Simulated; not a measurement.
Al2Au: response to strain

Start from Al$_{2}$Au (space group Fm-3m, No. 225; a = 6.061 Å; relaxed with 0.1 eV smearing). Axes: x, y, z lie along the cube axes.

Strains are applied to the cell and any free atomic positions relax; under biaxial strain the out-of-plane vector relaxes too.

All numbers come from PBE, no spin-orbit coupling.

Notes on the quantities. energy relative to the base: free energy F.

```json
[
 {"biaxial strain, plane normal [111], relaxed out of plane (%)": "0", "energy relative to the base (meV/atom)": "0.0"},
 {"biaxial strain, plane normal [111], relaxed out of plane (%)": "0.42", "energy relative to the base (meV/atom)": "0.4"},
 {"biaxial strain, plane normal [111], relaxed out of plane (%)": "0.83", "energy relative to the base (meV/atom)": "1.4"},
 {"biaxial strain, plane normal [111], relaxed out of plane (%)": "1.25", "energy relative to the base (meV/atom)": "3.3"},
 {"biaxial strain, plane normal [111], relaxed out of plane (%)": "1.67", "energy relative to the base (meV/atom)": "5.8"},
 {"biaxial strain, plane normal [111], relaxed out of plane (%)": "2.08", "energy relative to the base (meV/atom)": "?"},
 {"biaxial strain, plane normal [111], relaxed out of plane (%)": "2.5", "energy relative to the base (meV/atom)": "12.9"}
]
```

Task: Fit ΔE = Aε² + Bε³ (ε in %) to the rows shown and predict the withheld row.

Result: Least squares on the printed values gives A = 2.12 and B = -0.022 meV/atom (largest residual 0.0 meV/atom); this predicts 9.0 meV/atom, and the run gives 9.0 meV/atom, in agreement.

No phonon test of stability was made.
